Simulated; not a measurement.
zinc blende HgSe, (111) cell, strained to HgS (held in plane at the lattice of HgS): strain -4.29 and -4.29 % in plane, +3.69 % along the normal after relaxing.

```
CELL_PARAMETERS angstrom
      4.23682     0.00000     0.00000
     -2.11841     3.66919     0.00000
      0.00000     0.00000    11.24351
ATOMIC_POSITIONS crystal
  Hg 0.00000 0.00000 0.00654
  Se 0.00000 0.00000 0.24346
  Hg 0.33333 0.66667 0.33987
  Se 0.33333 0.66667 0.57680
  Hg 0.66667 0.33333 0.67320
  Se 0.66667 0.33333 0.91013
```

Values marked by level come from PBE (plane waves to 420 eV, PAW); PBE with spin-orbit coupling (plane waves to 420 eV, PAW); HSE06 (plane waves to 420 eV, PAW); HSE06 with spin-orbit coupling (plane waves to 420 eV, PAW). Geometries and values that name no level are of the first. Values not marked SOC have no spin–orbit coupling. Its k-point mesh 9×9×3, Fermi–Dirac width 0.01 eV. HSE06 ran on meshes of its own (6×6×2); its edges and gaps are taken over the mesh and over extra points off it, mostly where PBE has its edges.

All levels ran on one geometry.

```
level       mesh    gap (eV)
---------  -----  ----------
PBE        9×9×3  under 0.05
HSE06      6×6×2         [?]
PBE+SOC    9×9×3  under 0.05
HSE06+SOC  6×6×2         [?]
```

Fill in the missing entries.


- HSE06, gap (eV): under 0.05
- HSE06+SOC, gap (eV): under 0.05
